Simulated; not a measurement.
The reference is CdS in the wurtzite structure (space group P6_3mc, No. 186; a = 4.0741 Å, c = 6.6367 Å). Axes: x lies along a and z along c of the hexagonal cell.

Perturbation: biaxial strain −0.60 %, plane normal [001], relaxed out of plane (Cartesian); in-plane vectors clamped, the third vector and the atoms free.

Level of theory: LDA (PAW, spin-orbit coupling left out).

Base, band edges from the VBM (valence, conduction): K -1.82, 4.32; H -1.24, 4.26; M -0.84, 3.59; L -1.47, 3.25; A -0.43, 2.70; Γ 0.00, 1.03 eV.

Problem. Give the band edges at the high-symmetry points of the new zone, measured from its valence-band maximum.

Solution. 
```csv
point,valence edge (eV),conduction edge (eV)
Γ,0.00,1.02
M,-0.84,3.57
K,-1.85,4.22
A,-0.43,2.73
L,-1.49,3.21
H,-1.32,4.20
```

The gap is 1.02 eV, direct at Γ.

Stability against distortions was not tested.
